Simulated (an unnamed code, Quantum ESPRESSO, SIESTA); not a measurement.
**Code comparison for CoAl (P1, 2 atoms in the cell)**

Self-consistent single point, at a second geometry (atoms moved at random). First geometry:

```
CELL_PARAMETERS angstrom
      2.90690     0.00000     0.00000
      0.00000     2.90690     0.00000
      0.00000     0.00000     2.90690
ATOMIC_POSITIONS crystal
  Al 0.50000 0.50000 0.50000
  Co 0.00000 0.00000 0.00000
```

Second geometry:
```yaml
crystal:
  lattice:
    - [2.90690, 0.00000, 0.00000]
    - [0.00000, 2.90690, 0.00000]
    - [0.00000, 0.00000, 2.90690]
  atoms:
    - { symbol: Al, position: [0.49897, 0.49709, 0.50067] }
    - { symbol: Co, position: [0.00103, 0.00291, 0.99933] }
```

Shared settings, as the unnamed code writes them: kpoints.mp_grid.grid = 15 15 15; scf.occupations.method = fermi_dirac; scf.occupations.width = 0.05 eV. Potentials and cutoffs stand in the table.

| code | model | ΔF from the first geometry (meV/atom) | pressure (GPa) | largest force (eV/Å) | cutoff |
|---|---|---|---|---|---|
| unnamed code | PBE, default PAW files | 0.5 | -9.14 | 0.107 | 420 eV |
| Quantum ESPRESSO | PBE, SSSP 1.1.2 efficiency (PBE) pseudopotentials | 0.5 | -9.40 | 0.108 | 50 Ry |
| SIESTA | GGA PBE, numerical atomic orbitals DZP, PseudoDojo PBE standard norm-conserving potentials (rewritten from UPF to PSML) | 0.5 | -9.97 | 0.108 | grid 350 Ry |

On the unnamed code's run: spin polarisation is off.

The spread over the programs that give each value: ΔF from the first geometry within 0.0 meV/atom; pressure within 0.83 GPa; largest force within 0.001 eV/Å.

SIESTA uses small atom-centred bases, whose incompleteness enters pressures, forces and empty levels differently from a plane-wave cutoff. The unnamed code's pressure is given at a fixed set of plane waves, as the other plane-wave codes print theirs; with its correction for the finite basis it is -9.04 GPa.

The starting cell has typed, rounded lattice constants, without a prior relaxation at this level. Its lattice was rescaled by a random factor within 2.5 % of one. For this run, on top of that: atoms moved at random.

Left out of this page: GPAW (unsound by tests on forces, stress, charge or solver warnings).

Keys are those of the unnamed code.
